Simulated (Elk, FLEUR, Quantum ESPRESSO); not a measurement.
# One structure in several programs: Tb2C (R-3m, 3 atoms in the cell)

Self-consistent single point.

```yaml
crystal:
  lattice:
    - [1.80636, 1.04290, 6.18365]
    - [-1.80636, 1.04290, 6.18365]
    - [0.00000, -2.08581, 6.18365]
  atoms:
    - { symbol: Tb, position: [0.73948, 0.73948, 0.73948], spin: 6.0 }
    - { symbol: Tb, position: [0.26052, 0.26052, 0.26052], spin: 6.0 }
    - { symbol: C, position: [0.00000, 0.00000, 0.00000] }
```
(The spins are starting values, not results.)

All programs got the same cell, k-point mesh and kind of occupations, and a ferromagnetic start on Tb, set in each program's own way (FLEUR started from 5 μB on each Tb, not 6; in FLEUR's words: jspins = 2; fermiSmearingEnergy = 0.00734986 Htr; mesh (inpgen div1-3) = 7 7 7); potentials, basis and cutoffs are each program's usual ones.

```tsv
code	model	largest force (eV/Å)	size of the net moment (μB/atom)	cutoff
FLEUR	LDA (Perdew-Zunger), all-electron FLAPW (FLEUR), scalar-relativistic valence	0.528	4.08	Kmax 3.8 1/bohr
Quantum ESPRESSO	LDA (PZ), SSSP 1.1.2 efficiency (PBE) pseudopotentials	0.229	2.67	50 Ry
Elk	LDA (PW92), all-electron FP-LAPW, Elk's shipped species files, APW+lo basis with extra local orbitals	–	4.10	rgkmax 8
```

A dash marks a value that a program does not give, or that is left out as unsure.

The spread over the programs that give each value: largest force within 0.299 eV/Å; size of the net moment within 1.43 μB/atom.

The starting cell comes from a database of computed structures (which also holds hypothetical and non-ambient phases and stackings), without a prior relaxation at this level. On FLEUR's run: Spin-orbit coupling is off. The magnetic order is the one reached from the typed start; others were not searched systematically. With U or open f shells several self-consistent states can exist. The f electrons are in the valence without U or exact exchange, which can misplace them near the Fermi level. Spin-orbit terms, which matter for f shells, are left out. Values depend on the basis (sphere radii, cutoffs, local orbitals), which need not be converged.

Problem. Why do the programs differ, and what cannot be compared?

Solution. Quantum ESPRESSO's net moment, 2.67 μB/atom against 4.08 in FLEUR and 4.10 in Elk, points to another magnetic state. Its force therefore cannot be compared with FLEUR's as a test of potentials or basis. Differences within one magnetic state can come from the potentials, where these differ, and from what each basis and cutoff leave unconverged. The zero of total energies and Fermi levels follows the potentials and each program's conventions, so they are not compared here. FLEUR and Elk treat all electrons, but the usual bases taken here (sphere radii, linearisation, local orbitals, empty states) were not tested for convergence, so the values are no reference for the others. The same LDA comes in different parametrisations, which differ slightly. Site moments depend on each program's spheres or projections; the total moment of the cell does not.

Left out of this page: unnamed code (with a known weakness of the program); GPAW (stopped by limits of time or memory).
